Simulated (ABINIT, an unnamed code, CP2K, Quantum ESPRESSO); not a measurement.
# One structure in several programs: LuIn3 (Pm-3m, 4 atoms in the cell)

Self-consistent single point.

```
CELL_PARAMETERS angstrom
      4.57392     0.00000     0.00000
      0.00000     4.57392     0.00000
      0.00000     0.00000     4.57392
ATOMIC_POSITIONS crystal
  Lu 0.00000 0.00000 0.00000
  In 0.50000 0.00000 0.50000
  In 0.00000 0.50000 0.50000
  In 0.50000 0.50000 0.00000
```

Shared settings, as the unnamed code writes them: kpoints.mp_grid.grid = 6 6 6; scf.occupations.method = fermi_dirac; scf.occupations.width = 0.05 eV. Potentials and cutoffs stand in the table.

```csv
code,model,pressure (GPa),cutoff
unnamed code,"LDA (PW92), default PAW files made with PBE",-4.53,420 eV
Quantum ESPRESSO,"LDA (PZ), PSlibrary ultrasoft (LDA) pseudopotentials",-5.90,50 Ry
CP2K,"LDA (Pade form), GPW, TZVP-MOLOPT-SR-GTH basis, GTH-PADE potentials (GTH_POTENTIALS)",-4.14,grid 500 Ry
ABINIT,"LDA (PW92), PAW (JTH v2.0 LDA PAW)",-4.70,24 Ha
```

On the unnamed code's run: spin-orbit coupling is off.

The spread over the programs that give each value: pressure within 1.76 GPa.

CP2K uses small atom-centred bases, whose incompleteness enters pressures, forces and empty levels differently from a plane-wave cutoff. The unnamed code's pressure is given at a fixed set of plane waves, as the other plane-wave codes print theirs; with its correction for the finite basis it is -4.50 GPa. The same LDA comes in different parametrisations, which differ slightly. In the pressure, Quantum ESPRESSO (by 1.20) lies more than 1 GPa from the median of the plane-wave programs. Its Lu potential keeps the filled 4f shell in the core (50 electrons in the cell), while the other three treat it as valence (64 electrons), so the potentials differ here as well as the programs.

The starting cell comes from a database of computed structures (which also holds hypothetical and non-ambient phases and stackings), without a prior relaxation at this level.

Left out of this page: Elk and FLEUR (not drawn, or without a comparable value).

Keys are those of the unnamed code.
